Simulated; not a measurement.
# PBE against PBEsol: LiBr, 3 layers

Start from LiBr in the rock salt structure (space group Fm-3m, No. 225; a = 5.511 Å). Axes: x, y, z lie along the cube axes.

(Cell as relaxed with PBE.)

Levels (PAW): PBE (420 eV, no spin-orbit coupling); PBEsol (420 eV, without spin-orbit coupling).

Each level relaxes its own structure.

| base | PBE | PBEsol |
|---|---|---|
| volume per atom | 20.92 Å³ | 19.81 Å³ |
| lattice parameter a | 5.511 Å | 5.411 Å |
| band gap | 4.91 eV | 4.98 eV |

Modification: a free-standing slab of 3 layers (6 atoms, 2 a layer) is cut normal to the z axis, with 15 Å of vacuum and the in-plane cell held at bulk.

| quantity | PBE | PBEsol |
|---|---|---|
| band gap | 4.82 eV | 4.90 eV |
| gap character | indirect, X → Γ | indirect, Γ–X (70 % along) → Γ |
| excess energy per area of both faces (slab less bulk energy over the cell's area: twice a surface energy) | 0.21 J/m² | 0.31 J/m² |
| shortest interatomic distance | 2.601 Å | 2.571 Å |
| shift of the gap caused by the change | -0.09 eV | -0.08 eV |

PBE's band gap lies 0.08 eV below PBEsol's; they disagree on the gap character; PBE's excess energy per area of both faces lies 0.10 J/m² below PBEsol's; PBE's shortest interatomic distance lies 0.030 Å above PBEsol's (1.2 %). Neither level is exact; PBEsol is the comparison here, not a measurement.

Slab and bulk use different k-meshes, which limits the precision of the excess energy. Whether these cells are dynamically stable was not tested. Labels are those of the standard path for the cell's own space group.
